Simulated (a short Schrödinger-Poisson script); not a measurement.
# Symmetric double-gate stack, SiO2 on p-type GaN

Stack: symmetric double-gate stack, SiO2 on p-type GaN, at 300 K.

```
layer  material  thickness (nm)  Na (cm⁻³)
-----  --------  --------------  ---------
1          SiO2             2.4          -
2           GaN              20       4e15
3          SiO2             2.4          -
```

The device is made up for the run: typed textbook-type constants, with dimensions and the other settings drawn at random. SiO2: permittivity 3.9, conduction-band edge (eV) 3.2, gap (eV) 9, electron mass (mₑ) 0.5. GaN: permittivity 9.5, conduction-band edge (eV) 0, gap (eV) 3.43, Nv at 300 K (cm⁻³) 4.6e19.

Channel valleys (confinement mass, in-plane density-of-states mass, number): Γ 0.2, 0.2, 1. At the gates, both at one voltage, the conduction-band edge of layer 1 lies 3.63 eV − eVg above the Fermi level of the channel. Gaps are held at their typed values at every temperature. Mesh 0.03 nm at interfaces.

From a short Schrödinger-Poisson script (our own, NumPy): 1D Poisson equation in equilibrium, electrons quantum, Hartree (BenDaniel-Duke, 12 states a valley, the channel's in-plane mass for all, wave functions free to enter the dielectric), parabolic valleys, classical holes, full ionisation, no traps, pinning or gate leakage.

```csv
Vg (V),electrons (cm⁻²),C (μF/cm²),Γ E0 (meV),Γ E1 (meV)
0.1,9.95e6,< 0.003,335.1,348.1
0.2,4.75e8,< 0.003,235.2,248.2
0.3,2.10e10,0.122,137.3,150.1
0.4,3.21e11,0.912,67.5,77.7
0.5,1.07e12,1.42,37.1,42.8
0.6,2.05e12,1.68,19.3,22.1
0.7,3.14e12,1.83,5.6,6.9
0.8,4.32e12,1.93,-6.0,-5.4
0.9,5.55e12,2.01,-16.4,-16.1
1,6.82e12,2.06,-26.0,-25.8
1.1,8.12e12,2.10,-35.0,-34.9
1.2,9.45e12,2.14,-43.5,-43.5
1.3,1.08e13,2.17,-51.8,-51.8
1.4,1.22e13,2.19,-59.9,-59.9
1.5,1.35e13,2.21,-67.8,-67.8
1.6,1.49e13,2.23,-75.6,-75.6
1.7,1.63e13,2.24,-83.3,-83.3
1.8,1.77e13,2.26,-91.0,-91.0
1.9,1.91e13,2.27,-98.6,-98.6
2,2.05e13,2.28,-106.1,-106.1
```

Gate voltages with under 1e6 electrons/cm² are left out.

Subbands count from the Fermi level. The capacitance is that of both gates.

In real p-type GaN the Mg acceptor is only partly ionised, and so wide a gap doesn't supply an inversion layer without source and drain.
